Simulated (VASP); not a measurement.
Li2O: stress against strain

Li2O (antifluorite, Fm-3m, 8.218 Å³/atom and stress up to 0.01 GPa in the relaxed cell, cube axes along x, y and z) under a strain ε along a cube axis (axis z), the other axes held. PBE in VASP (plane waves, PAW), 600 eV, 12×12×12 Γ-centred mesh, Gaussian smearing 0.05 eV; ions are relaxed, or left where forces stay under 0.02 eV/Å, within the symmetry of each cell. Stress is positive for a compressed cell.

Here s stands for strain and y for stress zz.

| strain (%) | stress zz (GPa) |
|---|---|
| -1.50 | 3.14 |
| -1.00 | 2.08 |
| -0.50 | 1.03 |
| 0.00 | 0.00 |
| 0.50 | -1.02 |
| 1.00 | -2.03 |
| 1.50 | -3.01 |
| 3.00 | ? |

**Question.** Using a straight line, estimate the missing y at s = 3.00 from the other rows, showing the fit.

**Answer.** Means: s 0, y 0.027. About the means, the sum of products is -14.360 and the sum of squares of s is 7.0000; the slope is their ratio. Least squares gives y = 0.027 - 2.0514·s. Residuals (row less fit): 0.036, 0.002, -0.023, -0.027, -0.021, -0.006, 0.040; standard error 0.030 (degrees of freedom: 5). The slope gives the elastic constant C11 = 205 ± 1 GPa (± standard error of the fit, which holds the terms cut off). At the withheld row, y = 0.027 - 2.0514 × 3.0 = -6.127 GPa. The calculation gives -5.91 GPa, 0.217 GPa above the prediction (2.4 % of the range of y in the table). The row lies outside the fitted rows, so this is an extrapolation. From the scatter of the fitted rows alone, a prediction at this place has a standard error of 0.047 GPa, so the miss is 4.6 times that.

A polynomial of degree 2 through the 12 other runs of the series gives -5.90 there, so most of the miss is curvature that the fit leaves out. Rows are the converged runs of the series near zero and its far end, less any whose ions stayed unrelaxed beside relaxed ones; series whose fitted rows scatter by over a few per cent of the range, as at a crossing or softening among them, aren't shown in this form. Most that stay on the fit to the last digits aren't either.
